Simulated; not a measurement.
System: interstitial H in TiO2 (Pbca) (charge state +1). The step: a direct jump of one H atom; the atom moves 2.16 Å along (0.28, 0.14, 0.19) of the unit cell; the moving atom starts with neighbours O at 0.98 Å and ends with O at 0.99, O at 1.93, O at 2.11 Å. DFT values are from the program (plane-wave PAW, 420 eV unless said) in a cell of 96 host sites, spin-restricted, static, with no finite-size correction. The charge state is imposed; whether it is stable for some Fermi level was not computed. Sites that were not tried may lie lower. For the PBE band: the check of the saddle point's order was inconclusive.

```json
[
 {"Level": "PBE, the Γ point alone, band relaxed", "Forward barrier (eV)": "0.64", "Cost of the band or of the saddle's single point": "very roughly 70 core-minutes"},
 {"Level": "PBE, a 2×2×2 k-point mesh shifted by half a step, same geometries", "Forward barrier (eV)": "0.64", "Cost of the band or of the saddle's single point": "about 4 core-minutes (a rough figure)"},
 {"Level": "r2SCAN at 500 eV, the Γ point alone, same geometries", "Forward barrier (eV)": "?", "Cost of the band or of the saddle's single point": "very roughly 80 core-seconds"}
]
```

**Question.** Fill in the missing entries.

**Answer.** 
- r2SCAN at 500 eV, the Γ point alone, same geometries, Forward barrier (eV): 0.72

The program is a code for electronic structure.
